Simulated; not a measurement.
## PbO: strain along the normal

PbO (litharge, P4/nmm, 18.537 Å³/atom at rest, c along z) under an equal strain ε in the (001) plane with the normal axis free, as in a coherent film. PBEsol-D3(BJ) in a plane-wave DFT program (PAW, default set), 420 eV, 8×8×7 Γ-centred mesh, Fermi-Dirac smearing 0.05 eV; ions are relaxed within the symmetry of each cell.

Here s stands for strain and y for normal strain.

```
strain (%)  normal strain (%)
----------  -----------------
-3.00                       ?
-1.20                    1.87
-0.60                    0.92
0.00                     0.00
0.60                    -0.97
1.20                    -1.95
```

Fit y of the 5 rows that show it with a straight line. Means: s 0, y -0.026. About the means, the sum of products is -5.7180 and the sum of squares of s is 3.6000; the slope is their ratio. Least squares gives y = -0.026 - 1.5883·s. Residuals (row less fit): -0.010, -0.007, 0.026, 0.009, -0.018; standard error 0.020 (degrees of freedom: 3). The slope, -1.59 ± 0.01, is the elastic response of the normal axis, −2C13/C33.

Question: What does the fit predict for y at s = -3.00, and how far is the calculated value from it?

Answer: y = -0.026 - 1.5883 × (-3.0) = 4.739%. The calculation gives 4.60%, 0.139% below the prediction (2.1 % of the range of y in the table). The row lies outside the fitted rows, so this is an extrapolation. From the scatter of the fitted rows alone, a prediction at this place has a standard error of 0.039%, so the miss is 3.6 times that.

The slope changes along the series: per unit of in-plane strain, the normal axis responds less at strong compression than near zero, so the straight line overshoots there. Rows are the converged runs of the series near zero and its far end; series whose fitted rows scatter by over a few per cent of the range, as at a crossing or softening among them, aren't shown in this form. Most that stay on the fit to the last digits aren't either.
